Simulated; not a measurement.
MgCl₂ (R-3m, No. 166) was calculated with PBE-D3(BJ) (PAW).

Settings: plane-wave cutoff 500 eV, 10×10×10 k mesh, Fermi–Dirac smearing 0.05 eV, scalar-relativistic PAW data made under PBE.

Computed at the level's own relaxed cell.

Problem. Estimate the equilibrium volume per atom, lattice parameter a and lattice parameter c that the calculation returns.

Solution. 
- equilibrium volume per atom: 22.25 Å³/atom
- lattice parameter a: 3.624 Å
- lattice parameter c: 17.600 Å

Note: the relaxation could not lower the start's symmetry, so the cell can be a saddle point above a distorted one.

Computed values are for the static lattice.

It cost about 60 core-seconds (a rough figure) of CPU time.
